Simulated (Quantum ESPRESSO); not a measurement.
**Input and output of a self-consistent single point for Sr2NiN2 (I4mm, 5 atoms in the cell) (Quantum ESPRESSO)**

Method of the run: PBEsol, GBRV 1.5 ultrasoft (PBESOL) pseudopotentials (plane waves; Quantum ESPRESSO).

The input file:

```fortran
&control
   calculation = 'scf'
   prefix = 'Sr2NiN2'
   outdir = './out'
   pseudo_dir = './'
   verbosity = 'high'
   tprnfor = .true.
   tstress = .true.
/
&system
   ibrav = 0
   nat = 5
   ntyp = 3
   ecutwfc = 50
   ecutrho = 400
   occupations = 'smearing'
   smearing = 'gauss'
   degauss = 0.0036749
   nspin = 2
   starting_magnetization(2) = 0.111
/
&electrons
   conv_thr = 1.0d-10
   mixing_beta = 0.4
/
ATOMIC_SPECIES
Sr    87.6200  sr_pbesol_v1.uspp.F.UPF
Ni    58.6934  ni_pbesol_v1.4.uspp.F.UPF
N     14.0070  n_pbesol_v1.2.uspp.F.UPF
ATOMIC_POSITIONS crystal
Sr    0.3568700000    0.3568700000    0.0000000000
Sr    0.6529400000    0.6529400000    0.0000000000
Ni    0.0059100000    0.0059100000    0.0000000000
N     0.8651500000    0.8651500000    0.0000000000
N     0.1468300000    0.1468300000    0.0000000000
K_POINTS automatic
5 5 5  0 0 0
CELL_PARAMETERS angstrom
  -1.9257700000     1.9257700000     6.2360900000
   1.9257700000    -1.9257700000     6.2360900000
   1.9257700000     1.9257700000    -6.2360900000
```

Output, abridged:

```
     Message from routine setup:
     using ibrav=0 with symmetry is DISCOURAGED, use correct ibrav instead
     G-vector sticks info
     --------------------
     sticks:   dense  smooth     PW     G-vecs:    dense   smooth      PW
     Sum        3847    1923    577                84271    29801    4965

     bravais-lattice index     =            0
     lattice parameter (alat)  =      12.8593  a.u.
     unit-cell volume          =     624.2777 (a.u.)^3
     number of atoms/cell      =            5
     number of atomic types    =            3
     number of electrons       =        48.00
     number of Kohn-Sham states=           29
     kinetic-energy cutoff     =      50.0000  Ry
     charge density cutoff     =     400.0000  Ry
     scf convergence threshold =      1.0E-10
     mixing beta               =       0.4000
     number of iterations used =            8  plain     mixing
     Exchange-correlation= SLA  PW   PSX  PSC
                           (   1   4  10   8   0   0   0)

     crystal axes: (cart. coord. in units of alat)
               a(1) = (  -0.283000   0.283000   0.916418 )
               a(2) = (   0.283000  -0.283000   0.916418 )
               a(3) = (   0.283000   0.283000  -0.916418 )

     reciprocal axes: (cart. coord. in units 2 pi/alat)
               b(1) = (  0.000000  1.766787  0.545602 )
               b(2) = (  1.766787  0.000000  0.545602 )
               b(3) = (  1.766787  1.766787  0.000000 )

     ./sr_pbesol_v1.uspp.F.UPF
     Pseudo is Ultrasoft + core correction, Zval = 10.0
     Using radial grid of  883 points,  6 beta functions with:
     Q(r) pseudized with  6 coefficients,  rinner =    1.400   1.400   1.400
                                                       1.400   1.400

     ./ni_pbesol_v1.4.uspp.F.UPF
     Pseudo is Ultrasoft + core correction, Zval = 18.0
     Using radial grid of  865 points,  6 beta functions with:
   [... lines left out ...]
         5        N      tau(   5) = (   0.0000000   0.0000000   0.2691154  )

   Crystallographic axes

     site n.     atom                  positions (cryst. coord.)
         1        Sr     tau(   1) = (  0.3568700  0.3568700  0.0000000  )
         2        Sr     tau(   2) = (  0.6529400  0.6529400  0.0000000  )
         3        Ni     tau(   3) = (  0.0059100  0.0059100  0.0000000  )
         4        N      tau(   4) = (  0.8651500  0.8651500  0.0000000  )
         5        N      tau(   5) = (  0.1468300  0.1468300  0.0000000  )

     number of k points=    18  Gaussian smearing, width (Ry)=  0.0037
                       cart. coord. in units 2pi/alat
        k(    1) = (   0.0000000   0.0000000   0.0000000), wk =   0.0080000
        k(    2) = (   0.3533574   0.3533574   0.0000000), wk =   0.0320000
        k(    3) = (   0.7067148   0.7067148   0.0000000), wk =   0.0320000
   [... 15 lines left out ...]

     Dense  grid:    84271 G-vectors     FFT dimensions: (  81,  81,  81)

     Smooth grid:    29801 G-vectors     FFT dimensions: (  60,  60,  60)

     Initial potential from superposition of free atoms

     starting charge      45.9384, renormalised to      48.0000

     negative rho (up, down):  6.613E-02 6.613E-02
     Self-consistent Calculation

     iteration #  1     ecut=    50.00 Ry     beta= 0.40
     Davidson diagonalization with overlap

---- Real-time Memory Report at c_bands before calling an iterative solver
           343 MiB given to the printing process from OS
           170 MiB allocation reported by mallinfo(arena+hblkhd)
------------------
     ethr =  1.00E-02,  avg # of iterations =  3.0

     negative rho (up, down):  6.426E-02 6.431E-02

     total energy              =    -514.32821553 Ry
     estimated scf accuracy    <      19.63422426 Ry

     total magnetization       =     1.77 Bohr mag/cell
     absolute magnetization    =     2.03 Bohr mag/cell

     iteration #  2     ecut=    50.00 Ry     beta= 0.40
     Davidson diagonalization with overlap

---- Real-time Memory Report at c_bands before calling an iterative solver
           438 MiB given to the printing process from OS
           212 MiB allocation reported by mallinfo(arena+hblkhd)
------------------
     ethr =  1.00E-02,  avg # of iterations =  3.0

   [... lines left out ...]

     negative rho (up, down):  6.572E-02 6.566E-02

     total energy              =    -523.60301529 Ry
     estimated scf accuracy    <          1.9E-10 Ry

     total magnetization       =     1.93 Bohr mag/cell
     absolute magnetization    =     2.21 Bohr mag/cell

     iteration # 21     ecut=    50.00 Ry     beta= 0.40
     Davidson diagonalization with overlap

---- Real-time Memory Report at c_bands before calling an iterative solver
           458 MiB given to the printing process from OS
           227 MiB allocation reported by mallinfo(arena+hblkhd)
------------------
     ethr =  3.89E-13,  avg # of iterations =  3.1

     negative rho (up, down):  6.572E-02 6.566E-02

     Magnetic moment per site  (integrated on atomic sphere of radius R)
     atom   1 (R=0.159)  charge=  7.3807  magn=  0.0224
     atom   2 (R=0.159)  charge=  7.3797  magn=  0.0214
     atom   3 (R=0.106)  charge= 14.7541  magn=  0.9706
     atom   4 (R=0.106)  charge=  3.5223  magn=  0.2730
     atom   5 (R=0.106)  charge=  3.5242  magn=  0.2694
     End of self-consistent calculation

 ------ SPIN UP ------------

          k = 0.0000 0.0000 0.0000 (  3743 PWs)   bands (ev):

   -95.1833 -56.5296 -55.2567 -55.2567 -25.2849 -25.2015  -7.8098  -7.2726
    -7.2726  -7.2565  -7.1284  -7.1284  -4.6012  -3.7894   4.2579   5.1518
     5.1518   6.3583   6.6958   6.9921   7.1891   7.5220   7.5220   8.8699
     8.8699  10.7948  10.8452  12.2100  13.1779

     occupation numbers
     1.0000   1.0000   1.0000   1.0000   1.0000   1.0000   1.0000   1.0000
     1.0000   1.0000   1.0000   1.0000   1.0000   1.0000   1.0000   1.0000
     1.0000   1.0000   1.0000   1.0000   1.0000   1.0000   1.0000   0.9983
     0.9983   0.0000   0.0000   0.0000   0.0000

          k = 0.3534 0.3534 0.0000 (  3733 PWs)   bands (ev):

   -95.1833 -56.5296 -55.2568 -55.2567 -25.2585 -25.1968  -7.8167  -7.5737
    -7.3961  -7.3843  -7.2204  -7.1262  -4.1895  -3.4800   4.3320   4.7997
     5.0708   6.2073   6.6959   6.8132   6.9338   7.1148   7.3369   8.2683
     8.4762  10.9954  12.4444  12.7590  13.4913

     occupation numbers
     1.0000   1.0000   1.0000   1.0000   1.0000   1.0000   1.0000   1.0000
     1.0000   1.0000   1.0000   1.0000   1.0000   1.0000   1.0000   1.0000
     1.0000   1.0000   1.0000   1.0000   1.0000   1.0000   1.0000   1.0000
     1.0000   0.0000   0.0000   0.0000   0.0000

   [... 16 blocks of this kind left out ...]

 ------ SPIN DOWN ----------

          k = 0.0000 0.0000 0.0000 (  3743 PWs)   bands (ev):

   -93.7754 -54.7996 -54.0936 -54.0936 -25.2626 -25.1801  -7.7856  -7.2339
    -7.2339  -7.2311  -7.0952  -7.0952  -4.1002  -3.2444   4.7862   6.2862
     6.2862   6.5203   7.4005   7.4501   7.7970   8.1330   8.1330   9.8914
     9.8914  11.0542  11.2486  12.3827  13.3737

     occupation numbers
     1.0000   1.0000   1.0000   1.0000   1.0000   1.0000   1.0000   1.0000
     1.0000   1.0000   1.0000   1.0000   1.0000   1.0000   1.0000   1.0000
     1.0000   1.0000   1.0000   1.0000   1.0000   1.0000   1.0000   0.0000
     0.0000   0.0000   0.0000   0.0000   0.0000

          k = 0.3534 0.3534 0.0000 (  3733 PWs)   bands (ev):

   [... lines left out ...]
     the Fermi energy is     8.9734 ev
!    total energy              =    -523.60301529 Ry
   [... lines left out ...]

     The total energy is F=E-TS. E is the sum of the following terms:
     one-electron contribution =    -360.15853710 Ry
     hartree contribution      =     199.19671667 Ry
     xc contribution           =     -81.96893183 Ry
     ewald contribution        =    -280.67214494 Ry

     total magnetization       =     1.93 Bohr mag/cell
     absolute magnetization    =     2.21 Bohr mag/cell

     convergence has been achieved in  21 iterations

     negative rho (up, down):  6.572E-02 6.566E-02

     Forces acting on atoms (cartesian axes, Ry/au):

     atom    1 type  1   force =     0.00000000    0.00000000   -0.00011061
     atom    2 type  1   force =     0.00000000   -0.00000000    0.00271733
     atom    3 type  2   force =     0.00000000    0.00000000   -0.00036897
     atom    4 type  3   force =     0.00000000    0.00000000    0.00637544
     atom    5 type  3   force =     0.00000000    0.00000000   -0.00861318

     Total force =     0.011062     Total SCF correction =     0.000006

     negative rho (up, down):  6.572E-02 6.566E-02
          total   stress  (Ry/bohr**3)                   (kbar)     P=      -36.00
  -0.00022414   0.00000000   0.00000000          -32.97        0.00        0.00
   0.00000000  -0.00022414   0.00000000            0.00      -32.97        0.00
   0.00000000   0.00000000  -0.00028588            0.00        0.00      -42.06

   JOB DONE.
```

The run converged in 21 iterations.

The starting cell comes from a database of computed structures (which also holds hypothetical and non-ambient phases and stackings), without a prior relaxation at this level. With one magnetic atom in the cell only a parallel order is possible. With a pressure of about -4 GPa the cell is away from its equilibrium volume at this level.

Cost on one core of a shared machine: roughly 4 min.
